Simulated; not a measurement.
**Response to strain in ZnGeP2**

The parent structure is ZnGeP₂ in the chalcopyrite structure (space group I-42d, No. 122; a = 5.374 Å, c = 10.625 Å). Axes: x, y, z lie along a, b, c of the conventional cell.

Strains are applied to the cell and any free atomic positions relax.

Method: LDA, no SOC.

Notes on the quantities. energy relative to the base: free energy F.

| uniaxial strain ε_xx (%) | energy relative to the base (meV/atom) |
|---|---|
| -3 | 7.7 |
| -2.25 | ? |
| -1.5 | 1.9 |
| -0.75 | 0.5 |
| 0 | 0.0 |

### Question
Fit ΔE = Aε² + Bε³ (ε in %) to the rows shown and predict the withheld row.

### Answer
Least squares on the printed values gives A = 0.842 and B = -0.0046 meV/atom (largest residual 0.0 meV/atom); this predicts 4.3 meV/atom, and the run gives 4.3 meV/atom, in agreement.

Stability against distortions was not tested.
